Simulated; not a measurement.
**Mg2Ge: response to strain**

Consider Mg2Ge in the anti-fluorite structure (space group Fm-3m, No. 225; a = 6.421 Å). Axes: x, y, z lie along the cube axes.

Strains are applied to the cell and any free atomic positions relax; under biaxial strain the out-of-plane vector relaxes too.

The values are results of PBE, no spin-orbit coupling, not measurements.

### Question
Only one of these has no band gap. Which?
A) biaxial strain +3.00 %, plane normal [001], relaxed out of plane
B) biaxial strain +1.00 %, plane normal [001], relaxed out of plane
C) biaxial strain +1.50 %, plane normal [001], relaxed out of plane

### Answer
A, biaxial strain +3.00 %, plane normal [001], relaxed out of plane. Computed: biaxial strain +3.00 %, plane normal [001], relaxed out of plane: zero; biaxial strain +1.50 %, plane normal [001], relaxed out of plane: 0.07 eV; biaxial strain +1.00 %, plane normal [001], relaxed out of plane: 0.10 eV

The mesh was chosen for an insulator and is coarse for the gapless case. Stability against distortions was not tested. All final runs are without spin polarisation. A zero or small gap of Mg2Ge can be the functional's error rather than a property of the material.
